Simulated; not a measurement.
Base system: Pb in the fcc (Cu type) structure (space group Fm-3m, No. 225; a = 5.040 Å; relaxed with 0.1 eV smearing). Axes: x, y, z lie along the cube axes.

Calculations: PBE, no spin-orbit coupling.

Strains are applied to the cell and any free atomic positions relax.

One change was made to it. Results:

The energy is nearly the same; the band gap remains zero.

Problem. What was done to the base?
(A) tensor shear ε_xy = +0.29 %
(B) tensor shear ε_xy = +1.43 %
(C) tensor shear ε_xy = +2.00 %

Solution. A, tensor shear ε_xy = +0.29 %. For comparison, the energy relative to the base in the other runs: tensor shear ε_xy = +2.00 % gives +2.6 meV/atom; tensor shear ε_xy = +1.43 % gives +1.3 meV/atom.

Whether these cells are dynamically stable was not tested.
